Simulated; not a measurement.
The parent structure is GaCuSe$_{2}$ in the chalcopyrite structure (space group I-42d, No. 122).

```
CELL_PARAMETERS angstrom
     -2.75419     2.75419     5.48075
      2.75419    -2.75419     5.48075
      2.75419     2.75419    -5.48075
ATOMIC_POSITIONS crystal
  Ga 0.50000 0.50000 0.00000
  Ga 0.25000 0.75000 0.50000
  Cu 0.00000 0.00000 0.00000
  Cu 0.75000 0.25000 0.50000
  Se 0.87500 0.88412 0.50912
  Se 0.11588 0.62500 0.99088
  Se 0.37500 0.36588 0.49088
  Se 0.63412 0.12500 0.00912
```

Cartesian axes are those of the cell as printed.

Method: LDA (plane waves to 420 eV, PAW, without spin-orbit coupling).

One thing is altered: the cell is compressed by 2.25 % along z with no lateral relaxation; the atoms relax in the strained cell.

**Question.** Predict the stress tensor and what it implies for the stiffness.

**Answer.** Stress of the strained cell less that of the base (GPa, compression positive):
```
   1.56    0.00    0.00
   0.00    1.56    0.00
   0.00    0.00    2.45
```

Then −Δσ_ii/ε with ε = -0.0225 gives secant stiffness values (nonlinear terms included at this strain): C33 ≈ 109 GPa, C13 ≈ 69 GPa and C23 ≈ 69 GPa.

Stability against distortions was not tested. The final runs are not spin-polarised.

The program is a code for electronic structure.
